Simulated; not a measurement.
The structure below is a hypothetical stacking of GaAs, not its zinc-blende ground state. It was relaxed with plane-wave PAW DFT at the PBE-D3(BJ) level (unnamed code 420 eV), without spin-orbit coupling.

```yaml
crystal:
  lattice:
    - [1.90006, -2.59720, 0.00000]
    - [1.90006, 2.59720, 0.00000]
    - [0.00000, 0.00000, 3.78403]
  atoms:
    - { symbol: Ga, position: [0.00000, 0.00000, 0.00000] }
    - { symbol: As, position: [0.50000, 0.50000, 0.50000] }
```

Q: Find the space group and the Wyckoff positions.

A: Space group Cmmm (No. 65); a = 3.800 Å, b = 5.194 Å, c = 3.784 Å, α = 90.00°, β = 90.00°, γ = 90.00°

```json
[
 {"atom": "Ga", "site": "2a", "symmetry": "mmm", "x": "0.0000", "y": "0.0000", "z": "0.0000"},
 {"atom": "As", "site": "2c", "symmetry": "mmm", "x": "0.0000", "y": "0.5000", "z": "0.5000"}
]
```

Q: Describe the coordination.

A: The crystal has 4 atoms in its conventional cell. Conventional cell: a = 3.8001 Å, b = 5.1944 Å, c = 3.7840 Å, α = β = γ = 90.00°. Ga sees 4 As at 2.681 Å and 4 As at 3.213 Å. As is coordinated by 4 Ga at 2.681 Å and 4 Ga at 3.213 Å (no clear gap to further neighbours). (Neighbours: up to the widest gap in distance over summed covalent radii, below 1.35, at either atom; cation-cation and far metal-metal contacts left out.)

Each relaxation kept the symmetry of its starting cell; stability was not tested.
